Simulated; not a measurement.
The reference is Mg₃Sb₂ (space group P-3m1, No. 164).

```
CELL_PARAMETERS angstrom
      4.59592     0.00000     0.00000
     -2.29796     3.98019     0.00000
      0.00000     0.00000     7.27176
ATOMIC_POSITIONS crystal
  Sb 0.33333 0.66667 0.22580
  Sb 0.66667 0.33333 0.77420
  Mg 0.00000 0.00000 0.00000
  Mg 0.33333 0.66667 0.63235
  Mg 0.66667 0.33333 0.36765
```

The values are results of PBE, no spin-orbit coupling, earlier PAW set, not measurements.

One change was made to it. Results:

```tsv
quantity	base	after
band gap	0.15 eV	zero
c/a ratio	1.582	1.260
volume per atom	26.60 Å³	18.58 Å³
```

Problem. What was done to the base?
A. Mg → Be
B. Mg → Ta
C. Sb → Fe

Solution. C, Sb → Fe. For comparison, the volume per atom in the other runs: Mg → Ta gives 22.51 Å³; Mg → Be gives 17.18 Å³.

The magnetic state is the one reached from the starting moments; the real material's order can differ, and small cells can't hold many antiferromagnetic ones. Spin-orbit coupling, missing from the scalar runs, can matter with Sb. Whether these cells are dynamically stable was not tested. As relaxed here, Mg3Fe2, Ta3Sb2 and Be3Sb2 are hypothetical phases, not in the database extracts checked. Spin-polarised in the final run: Mg3Fe2; the other runs are not. An odd electron count without spin: Ta3Sb2. Mg3Fe2 changed shape or symmetry markedly on relaxing and may have left the parent's structure type. Ta3Sb2 has a high density of states at the Fermi level and may be magnetic at this level. A zero or small gap of Mg3Sb2 can be the functional's error rather than a property of the material.
